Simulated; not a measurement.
Substrate model: Si(100) 2x1 dimer surface, one row of 4 dimers, 5 layers, bottom layer H-capped and fixed, every top atom capped by H; cell 7.7 x 15.3 Å; two neighbouring H replaced by SH; about 5 Å thick over the host's atoms, 24 atoms held; the lower dihydride is canted and the layers over it are shifted sideways by a few tenths of an Å, alike in all states. All values below come from PBE-D3(BJ) (plane waves to 420 eV, PAW). k mesh 2 x 1 x 1. The slab states were run without spin polarisation. Results hold for this slab, coverage and mesh. Energies are static: no zero-point or thermal part. Each state was relaxed from one prepared geometry.

End state of this step: H2S attacks the fragment of B2H6 (once exchanged) and H2 forms. Atoms near the product:

```
atom   x (Å)   y (Å)   z (Å)
-----  -----  ------  ------
H(29)  1.131  15.959   9.006
H(60)  1.182  12.176   9.022
B(a0)  5.006   9.724  10.274
B(a1)  3.721  10.470  11.253
H(a2)  3.930  10.490   9.966
H(a3)  4.684   9.679  11.607
H(a5)  1.331  13.724  11.532
H(a6)  3.948  11.558  11.692
H(a7)  2.685   9.898  11.413
S(b0)  6.508  10.719   9.948
H(b1)  0.856  13.167  11.358
H(b2)  7.350   9.653   9.763
```

Task: What energy does it take to move H2 into the gas, one a cell, with the surface relaxed behind it, and what are its closest contacts before it leaves?

Result: 0.06 eV. Its closest contacts to the rest of the cell: H(b1)...H(60) 2.56 Å, H(a5)...H(60) 2.95 Å, H(a5)...H(29) 3.38 Å.
